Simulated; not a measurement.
## GaAsO4 (P3₁21, No. 152): band gap by level of theory

No measured value is used here.

```csv
level (code),value (eV),cell (Å³/atom)
LDA,3.42 (indirect),13.04
PBEsol,3.31 (indirect),13.83
r²SCAN,4.14 (indirect),13.75
HSE06,5.44 (indirect),14.31
```

Computed values are for a static lattice. Levels without +SOC have no spin–orbit coupling; where heavier elements are present it shifts gaps, mostly down, and can invert bands.  LDA, PBEsol, r²SCAN, HSE06: the relaxation could not lower the start's symmetry, so the cell can be a saddle point above a distorted one. Each level is taken at its own relaxed cell. Cutoffs and k meshes differ between the levels. The program's density-functional and Hartree–Fock values are scalar-relativistic unless marked +SOC, with PAW data made under PBE.

The program is an electronic-structure code.
